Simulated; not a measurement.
## zincblende BP (F-43m) under uniaxial stress along [111]: levels of theory

```
BP
1.0
    0.00000     2.26008     2.26008
    2.26008     0.00000     2.26008
    2.26008     2.26008     0.00000
B P
1 1
Direct
  0.00000   0.00000   0.00000
  0.25000   0.25000   0.25000
```

One set of cells (cell and atoms relaxed with PBEsol, then loaded; compression positive), bands by the program at 2 levels. SOC is spin-orbit coupling.

```json
[
 {"Level": "PBE+SOC", "gap at -20.00 GPa (eV)": "0.988", "gap unloaded (eV)": "1.209", "gap at 12.00 GPa (eV)": "0.939"},
 {"Level": "r2SCAN+SOC", "gap at -20.00 GPa (eV)": "1.148", "gap unloaded (eV)": "1.383", "gap at 12.00 GPa (eV)": "1.100"}
]
```

Question: Which carries over between levels, the gap or its change?

Answer: Changes against zero load: PBE+SOC -0.221 and -0.270 eV; r2SCAN+SOC -0.235 and -0.283 eV. The unloaded gaps spread over 0.174 eV and the shifts over 0.014 eV, so the levels agree better on the shift. Adding the shifts of PBE+SOC to the unloaded gap of r2SCAN+SOC gives 1.162 and 1.113 eV, against 1.148 and 1.100 eV computed.

 Gaps are resolved to about 0.01 eV; the mean electron masses of the levels agree within half at each load. Every relaxation keeps the zincblende phase, so a transition, a distortion that breaks the symmetry or fracture can't show.
